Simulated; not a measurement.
Start of a relaxation of tetragonal PbTiO3 (0 0 1) on silicon (0 0 1) (film strained to the substrate, faces as cut), prepared with a machine-learned potential:

```
CELL_PARAMETERS angstrom
      3.86787     0.00000    -0.01473
      0.00000     3.86787     0.01745
      0.52354     1.75508    31.44656
ATOMIC_POSITIONS crystal
  Si 0.01192 0.01966 0.06984
  Si 0.52546 0.10305 0.02579
  Si 0.49309 0.46246 0.15640
  Si 0.00008 0.49170 0.11301
  Si 0.98184 0.91362 0.24314
  Si 0.48638 0.93866 0.19976
  Si 0.47604 0.37192 0.32981
  Si 0.97907 0.39185 0.28647
  Si 0.97583 0.83624 0.41650
  Si 0.47688 0.85213 0.37299
  Si 0.48456 0.35768 0.50124
  Si 0.98804 0.31847 0.45967
  Pb 0.08433 0.86548 0.64283
  Ti 0.58630 0.39400 0.57799
  O  0.61744 0.38460 0.67129
  O  0.60648 0.90728 0.59270
  O  0.10288 0.40922 0.59267
  Pb 0.10799 0.82349 0.79403
  Ti 0.61251 0.35495 0.72721
  O  0.60051 0.30308 0.82192
  O  0.61391 0.84863 0.74281
  O  0.11325 0.34881 0.74283
  Pb 0.08937 0.74553 0.94545
  Ti 0.59020 0.26979 0.87761
  O  0.53700 0.17004 0.97379
  O  0.58065 0.75620 0.89325
  O  0.08393 0.25134 0.89328
```

Level of theory: PBE (plane waves to 420 eV, PAW). No spin–orbit coupling; the runs are not spin-polarised. Its k-point mesh 6×6×1, Fermi–Dirac width 0.05 eV.

Held fixed: cell quantities a, b, gamma; free forces relaxed under 0.04 eV/Å.

Task: What does it relax into, and how much energy is released?

Result: The energy falls by 0.336 eV, and the end has space group P1.

```
CELL_PARAMETERS angstrom
      3.86771     0.00009    -0.03826
     -0.00003     3.86789     0.01313
      0.33162     1.72076    31.27863
ATOMIC_POSITIONS crystal
  Si 0.04907 0.08617 0.06390
  Si 0.54921 0.14529 0.02306
  Si 0.54916 0.54682 0.15246
  Si 0.04930 0.56549 0.10852
  Si 0.04878 0.00503 0.23975
  Si 0.54897 0.02600 0.19611
  Si 0.54850 0.46382 0.32704
  Si 0.04872 0.48438 0.28341
  Si 0.04810 0.92262 0.41448
  Si 0.54835 0.94318 0.37071
  Si 0.54778 0.38235 0.50128
  Si 0.04797 0.40168 0.45887
  Pb 0.04773 0.81784 0.64825
  Ti 0.54812 0.34783 0.58262
  O  0.54815 0.30566 0.67460
  O  0.54805 0.84069 0.60004
  O  0.04803 0.34356 0.59392
  Pb 0.04737 0.74806 0.79677
  Ti 0.54791 0.27946 0.73059
  O  0.54815 0.23604 0.82281
  O  0.54810 0.77217 0.74601
  O  0.04798 0.27227 0.74587
  Pb 0.04726 0.67986 0.94526
  Ti 0.54786 0.20957 0.87874
  O  0.54970 0.16005 0.97079
  O  0.54904 0.70190 0.89430
  O  0.04860 0.20210 0.89414
```
